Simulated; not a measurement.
Start from PbS (space group Cmcm, No. 63; a = 4.129 Å, b = 11.735 Å, c = 4.259 Å; a cell from a computed database, its experimental status unchecked; an extended Pb–S network, each Pb with five near S neighbours).

Method: r2SCAN+rVV10 (PAW, no spin-orbit coupling). Gaps are the smallest found on a 9×9×8 k-mesh and a band path; the valence edge is at a mesh point, so the true gaps can be somewhat smaller.

Before the change:

```
Item                  Result
-------------------  -------
Band gap             1.34 eV
Smallest direct gap  1.49 eV
```

Now apply this change: every lattice vector is shortened by 1.30 %; the atoms relax in the strained cell.

What does the calculation give for the band gap, smallest direct gap and energy relative to the base after the change?

The band gap drops by 0.15 eV, from 1.34 eV to 1.19 eV; the smallest direct gap decreases by 0.06 eV (1.49 eV → 1.43 eV); the energy increases by 5.8 meV/atom.

With Pb present, leaving out spin-orbit coupling can change the band edges. No phonon test of stability was made. This is not the structure that PbS has at room temperature and ambient pressure.
